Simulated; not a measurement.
Results of r²SCAN+rVV10 (plane waves, PAW) for SiO₂ (C222₁, No. 20, 12 atoms in the cell; start mp-7648; a measured phase of this formula has another space group).

Settings: plane-wave cutoff 560 eV, 8×8×4 k mesh (along the axes of the cell as run), Fermi–Dirac smearing 0.01 eV, scalar-relativistic PAW data made under PBE.

Cell (relaxed at this level):

```yaml
crystal:
  lattice:
    - [2.41790, -4.38345, 0.00000]
    - [2.41790, 4.38345, 0.00000]
    - [0.00000, 0.00000, 8.07894]
  atoms:
    - { symbol: Si, position: [0.44482, 0.77075, 0.56307] }
    - { symbol: Si, position: [0.55518, 0.22925, 0.06307] }
    - { symbol: Si, position: [0.77075, 0.44482, 0.43693] }
    - { symbol: Si, position: [0.22925, 0.55518, 0.93693] }
    - { symbol: O, position: [0.14236, 0.57333, 0.44323] }
    - { symbol: O, position: [0.85764, 0.42667, 0.94323] }
    - { symbol: O, position: [0.57333, 0.14236, 0.55677] }
    - { symbol: O, position: [0.42667, 0.85764, 0.05677] }
    - { symbol: O, position: [0.65039, 0.34961, 0.25000] }
    - { symbol: O, position: [0.34961, 0.65039, 0.75000] }
    - { symbol: O, position: [0.27828, 0.27828, 0.00000] }
    - { symbol: O, position: [0.72172, 0.72172, 0.50000] }
```

Q: Give the computed band gap.

A: 
band gap: 6.28 eV (on the SCF k mesh)

Note: the relaxation could not lower the start's symmetry, so the cell can be a saddle point above a distorted one.

It cost around 21 core-minutes (rough) of CPU time.

A start named mp-… is a Materials Project structure, which need not be a measured phase.
